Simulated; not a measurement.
Starting structure for the (000-1) surface of wurtzite CdSe, Se-terminated, NH2 on every top atom (bottom of the slab: 2 H on 4 bottom sites).

```yaml
crystal:
  lattice:
    - [8.76567, 0.00000, 0.00000]
    - [-4.38283, 7.59129, 0.00000]
    - [0.00000, 0.00000, 32.00000]
  atoms:
    - { symbol: Cd, position: [0.33333, 0.16667, 0.30780] }
    - { symbol: Cd, position: [0.83333, 0.16667, 0.30780] }
    - { symbol: Cd, position: [0.33333, 0.66667, 0.30780] }
    - { symbol: Cd, position: [0.83333, 0.66667, 0.30780] }
    - { symbol: Se, position: [0.16667, 0.33333, 0.33558] }
    - { symbol: Se, position: [0.66667, 0.33333, 0.33558] }
    - { symbol: Se, position: [0.16667, 0.83333, 0.33558] }
    - { symbol: Se, position: [0.66667, 0.83333, 0.33558] }
    - { symbol: Cd, position: [0.16667, 0.33333, 0.41959] }
    - { symbol: Cd, position: [0.66667, 0.33333, 0.41959] }
    - { symbol: Cd, position: [0.16667, 0.83333, 0.41959] }
    - { symbol: Cd, position: [0.66667, 0.83333, 0.41959] }
    - { symbol: Se, position: [0.33333, 0.16667, 0.44737] }
    - { symbol: Se, position: [0.83333, 0.16667, 0.44737] }
    - { symbol: Se, position: [0.33333, 0.66667, 0.44737] }
    - { symbol: Se, position: [0.83333, 0.66667, 0.44737] }
    - { symbol: Cd, position: [0.33333, 0.16667, 0.53138] }
    - { symbol: Cd, position: [0.83333, 0.16667, 0.53138] }
    - { symbol: Cd, position: [0.33333, 0.66667, 0.53138] }
    - { symbol: Cd, position: [0.83333, 0.66667, 0.53138] }
    - { symbol: Se, position: [0.16667, 0.33333, 0.55916] }
    - { symbol: Se, position: [0.66667, 0.33333, 0.55916] }
    - { symbol: Se, position: [0.16667, 0.83333, 0.55916] }
    - { symbol: Se, position: [0.66667, 0.83333, 0.55916] }
    - { symbol: Cd, position: [0.16667, 0.33333, 0.64317] }
    - { symbol: Cd, position: [0.66667, 0.33333, 0.64317] }
    - { symbol: Cd, position: [0.16667, 0.83333, 0.64317] }
    - { symbol: Cd, position: [0.66667, 0.83333, 0.64317] }
    - { symbol: Se, position: [0.33333, 0.16667, 0.67095] }
    - { symbol: Se, position: [0.83333, 0.16667, 0.67095] }
    - { symbol: Se, position: [0.33333, 0.66667, 0.67095] }
    - { symbol: Se, position: [0.83333, 0.66667, 0.67095] }
    - { symbol: H, position: [0.33333, 0.16667, 0.25124] }
    - { symbol: H, position: [0.83333, 0.66667, 0.25124] }
    - { symbol: N, position: [0.33333, 0.16667, 0.73064] }
    - { symbol: H, position: [0.42688, 0.16667, 0.74876] }
    - { symbol: H, position: [0.23979, 0.16667, 0.74876] }
    - { symbol: N, position: [0.83333, 0.16667, 0.73064] }
    - { symbol: H, position: [0.92688, 0.16667, 0.74876] }
    - { symbol: H, position: [0.73979, 0.16667, 0.74876] }
    - { symbol: N, position: [0.33333, 0.66667, 0.73064] }
    - { symbol: H, position: [0.42688, 0.66667, 0.74876] }
    - { symbol: H, position: [0.23979, 0.66667, 0.74876] }
    - { symbol: N, position: [0.83333, 0.66667, 0.73064] }
    - { symbol: H, position: [0.92688, 0.66667, 0.74876] }
    - { symbol: H, position: [0.73979, 0.66667, 0.74876] }
```

Level of theory: PBE (plane waves to 420 eV, PAW).

Slab: 46 atoms, 15.9 Å thick at the start with caps and adatoms; k 3x3x1, smearing 0.025 eV, dipole-corrected; 8 atoms held, the rest relaxed; no symmetry held; no spin, no spin-orbit, no U. Held atoms (counted from 1): 9, 10, 11, 12, 13, 14, 15, 16.

Problem. Which atoms move most when this structure relaxes, how far, and what energy is gained?

Solution. the energy falls by 3.66 eV; the H atoms of the NH2 groups, level at the start, end up to 1.1 Å apart in height. It is one candidate, not shown to be the stable structure of the face. Moves over a fifth of the largest (Å, atoms counted from 1):

| atom | Δx | Δy | Δz |
|---|---|---|---|
| H39 | -1.55 | 0.49 | 0.56 |
| H42 | -1.55 | 0.49 | 0.56 |
| N38 | -1.23 | 0.97 | 0.38 |
| N41 | -1.23 | 0.97 | 0.38 |
| H40 | -1.37 | 0.57 | -0.23 |
| H43 | -1.37 | 0.57 | -0.23 |
| H36 | -0.34 | -0.99 | -0.51 |
| H45 | -0.34 | -0.99 | -0.51 |
| Se30 | -0.37 | 0.21 | 0.58 |
| Se31 | -0.37 | 0.21 | 0.58 |
| Cd2 | -0.04 | 0.02 | 0.68 |
| Cd3 | -0.04 | 0.02 | 0.68 |
| Cd25 | -0.45 | 0.27 | 0.16 |
| Cd28 | -0.45 | 0.27 | 0.16 |
| Cd1 | 0.18 | -0.10 | -0.44 |
| Cd4 | 0.18 | -0.10 | -0.44 |
| H37 | 0.20 | 0.22 | -0.23 |
| H46 | 0.20 | 0.22 | -0.23 |

Path of the relaxation:

```
step  E − E_final (eV)
----  ----------------
1                3.662
5                0.735
10               0.603
14               0.489
18               0.150
22               0.037
27               0.003
31               0.000
```
